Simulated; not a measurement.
Start of a relaxation of a zigzag WS2 nanoribbon, N = 8, bare edges:

```yaml
crystal:
  lattice:
    - [31.50000, 0.00000, 0.00000]
    - [0.00000, 14.50000, 0.00000]
    - [0.00000, 0.00000, 3.18000]
  atoms:
    - { symbol: S, position: [0.17943, 0.39264, 0.00000], spin: -0.4 }
    - { symbol: S, position: [0.17943, 0.60736, 0.00000], spin: -0.4 }
    - { symbol: W, position: [0.20857, 0.50000, 0.50000], spin: -0.4 }
    - { symbol: S, position: [0.26686, 0.39264, 0.50000] }
    - { symbol: S, position: [0.26686, 0.60736, 0.50000] }
    - { symbol: W, position: [0.29600, 0.50000, 0.00000] }
    - { symbol: S, position: [0.35429, 0.39264, 0.00000] }
    - { symbol: S, position: [0.35429, 0.60736, 0.00000] }
    - { symbol: W, position: [0.38343, 0.50000, 0.50000] }
    - { symbol: S, position: [0.44171, 0.39264, 0.50000] }
    - { symbol: S, position: [0.44171, 0.60736, 0.50000] }
    - { symbol: W, position: [0.47086, 0.50000, 0.00000] }
    - { symbol: S, position: [0.52914, 0.39264, 0.00000] }
    - { symbol: S, position: [0.52914, 0.60736, 0.00000] }
    - { symbol: W, position: [0.55829, 0.50000, 0.50000] }
    - { symbol: S, position: [0.61657, 0.39264, 0.50000] }
    - { symbol: S, position: [0.61657, 0.60736, 0.50000] }
    - { symbol: W, position: [0.64571, 0.50000, 0.00000] }
    - { symbol: S, position: [0.70400, 0.39264, 0.00000] }
    - { symbol: S, position: [0.70400, 0.60736, 0.00000] }
    - { symbol: W, position: [0.73314, 0.50000, 0.50000] }
    - { symbol: S, position: [0.79143, 0.39264, 0.50000], spin: 0.4 }
    - { symbol: S, position: [0.79143, 0.60736, 0.50000], spin: 0.4 }
    - { symbol: W, position: [0.82057, 0.50000, 0.00000], spin: 0.4 }
```

Method: PBE (plane waves to 420 eV, PAW). Mesh 1×1×20. Collinear spin, started with opposed moments. It repeats along c; a and b span vacuum. An idealised model, cut from the flat sheet. Values not marked SOC lack spin–orbit coupling. Fermi–Dirac width 0.05 eV. The two edges differ, and the field of the images 11 Å away isn't corrected. Atoms and the period are free.

**Question.** What does it relax into, and how much energy is released?

**Answer.** The free energy falls by 0.269 eV a period.

```yaml
crystal:
  lattice:
    - [31.50000, 0.00000, 0.00000]
    - [0.00000, 14.50000, 0.00000]
    - [0.00000, 0.00000, 3.16410]
  atoms:
    - { symbol: S, position: [0.17575, 0.39814, 0.00000] }
    - { symbol: S, position: [0.17575, 0.60186, 0.00000] }
    - { symbol: W, position: [0.20821, 0.50000, 0.50000] }
    - { symbol: S, position: [0.26622, 0.39097, 0.50000] }
    - { symbol: S, position: [0.26622, 0.60903, 0.50000] }
    - { symbol: W, position: [0.29550, 0.50000, 0.00000] }
    - { symbol: S, position: [0.35390, 0.39134, 0.00000] }
    - { symbol: S, position: [0.35390, 0.60866, 0.00000] }
    - { symbol: W, position: [0.38327, 0.50000, 0.50000] }
    - { symbol: S, position: [0.44168, 0.39144, 0.50000] }
    - { symbol: S, position: [0.44168, 0.60856, 0.50000] }
    - { symbol: W, position: [0.47108, 0.50000, 0.00000] }
    - { symbol: S, position: [0.52951, 0.39144, 0.00000] }
    - { symbol: S, position: [0.52951, 0.60856, 0.00000] }
    - { symbol: W, position: [0.55890, 0.50000, 0.50000] }
    - { symbol: S, position: [0.61735, 0.39147, 0.50000] }
    - { symbol: S, position: [0.61735, 0.60853, 0.50000] }
    - { symbol: W, position: [0.64671, 0.50000, 0.00000] }
    - { symbol: S, position: [0.70530, 0.39187, 0.00000] }
    - { symbol: S, position: [0.70530, 0.60813, 0.00000] }
    - { symbol: W, position: [0.73516, 0.50000, 0.50000] }
    - { symbol: S, position: [0.79433, 0.38762, 0.50000] }
    - { symbol: S, position: [0.79433, 0.61238, 0.50000] }
    - { symbol: W, position: [0.81653, 0.50000, 0.00000] }
```
